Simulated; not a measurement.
**Response to strain in Li**

Start from Li in the bcc (W type) structure (space group Im-3m, No. 229; a = 3.435 Å; relaxed with 0.1 eV smearing). Axes: x, y, z lie along the cube axes.

Strains are applied to the cell and any free atomic positions relax.

The values are results of plane-wave PAW DFT at the PBE level (unnamed code 420 eV), no spin-orbit coupling, not measurements.

Notes on the quantities. energy relative to the base: free energy F.

| variant | energy relative to the base | shortest interatomic distance |
|---|---|---|
| base | 0 meV/atom | 297.5 pm |
| uniaxial strain ε_zz = −3.00 % | … | 294.6 pm |
| uniaxial strain ε_zz = −2.50 % | … | 295.0 pm |
| uniaxial strain ε_zz = −1.50 % | +0.2 meV/atom | 296.0 pm |
| uniaxial strain ε_zz = −1.00 % | +0.1 meV/atom | 296.5 pm |
| uniaxial strain ε_zz = −0.50 % | 0.0 meV/atom | 297.0 pm |
| uniaxial strain ε_zz = +1.00 % | +0.1 meV/atom | 298.5 pm |
| uniaxial strain ε_zz = +2.00 % | +0.3 meV/atom | 299.5 pm |
| uniaxial strain ε_zz = +2.50 % | +0.5 meV/atom | 300.0 pm |
| uniaxial strain ε_zz = +3.00 % | +0.8 meV/atom | 300.5 pm |

### Question
Fill in the withheld entries from the trend.

### Answer

- uniaxial strain ε_zz = −3.00 %, energy relative to the base: +0.9 meV/atom
- uniaxial strain ε_zz = −2.50 %, energy relative to the base: +0.6 meV/atom

Stability against distortions was not tested.
